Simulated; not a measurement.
An input for the program (PBE) and the part of its output that reports the quasi-harmonic study. Lengths are of the primitive cell.

Input:
```yaml
crystal:
  lattice:
    - [0.0, 3.348003652, 3.348003652]
    - [3.348003652, 0.0, 3.348003652]
    - [3.348003652, 3.348003652, 0.0]
  atoms:
    - { symbol: Rb, position: [0.0, 0.0, 0.0] }
    - { symbol: Cl, position: [0.5, 0.5, 0.5] }
kpoints:
  mp_grid: { grid: [6, 6, 6] }
hamiltonian:
  xc: pbe
  pseudopotentials: { kind: paw }
scf:
  occupations: { method: fixed }
phonons:
  method: dfpt
  qmesh: [3, 3, 3]
  temperatures: { t_max: 1000, t_step: 25 }
  thermal_expansion: {}
checkpoint:
  write: run
```

```
--- Thermal expansion: 14 cells in 4 rounds, 0 GPa ---
  no lower state was reached at cell 4
  without vibrations: a 4.73696, b 4.73696, c 4.73696 Å, V 75.1594 Å³, B 14.18 GPa
  at 0 K: a 4.75029, b 4.75029, c 4.75029 Å, V 75.7957 Å³, B 13.78 GPa
  zero-point expansion: a +0.281, b +0.281, c +0.281, V +0.847 %
      T/K        a/Å        b/Å        c/Å       V/Å³ | expansion of a, b, c, V (1e-6/K)   | that of V in the mean from 25 °C | C_P, C_V (J/mol K of the cell) | B_T, B_S (GPa)
     0.00    4.75029    4.75029    4.75029    75.7957 |    0.00    0.00    0.00    0.00 |  120.53 |     0.000     0.000 |    13.78    13.78
   100.00    4.76103    4.76103    4.76103    76.3111 |   40.58   40.58   40.58  121.75 |  148.28 |    44.831    43.945 |    12.99    13.26
   200.00    4.78302    4.78302    4.78302    77.3734 |   50.45   50.45   50.45  151.34 |  161.69 |    50.881    48.353 |    11.85    12.47
   298.15    4.80859    4.80859    4.80859    78.6210 |   58.42   58.42   58.42  175.27 |       - |    53.837    49.224 |    10.64    11.63
   375.00    4.83166    4.83166    4.83166    79.7581 |   66.61   66.61   66.61  199.84 |  188.20 |    56.357    49.486 |     9.55    10.88
  the static fit leaves 0.000 meV an atom of the energies and, of the stresses, 0.000 GPa of each cell's largest along a strain (root mean squares over the cells), whose Pulay part it has at -0.001 GPa
  vibrations' free energy: its fit leaves 0.0240 meV an atom at the most
  the electrons' free energy at temperature is not in it: every band gap is over 1.03 eV
  free energies summed between the sampled wave vectors
  estimated error of the fitted expansion in any direction: up to 364.444e-6/K, at 625 K (an estimate, not a bound: it was exceeded on models of known expansion)
  by sums over the sampled wave vectors an expansion of the volume parts by up to 449.74e-6/K
  by a static energy of one degree less an expansion of the volume parts by up to 123.73e-6/K
  the FFT grids of the static calculations differ: 36 × 36 × 36, 40 × 40 × 40
  band gaps on the cells' k-points are 4.313 to 4.926 eV
```

The table is shown only up to 375 K. The run went on to higher temperatures but found no equilibrium volume above 625 K within reach of its cells, so the range up to 1000 K asked for in the input was not covered. The largest estimated error of the expansion, at 625 K, lies beyond the rows shown.

Warnings of the run: thermal_expansion_settings.

Cost: roughly 20 core-minutes.

Whether this phase is the stable one at each condition was not tested.

The program is a first-principles code.
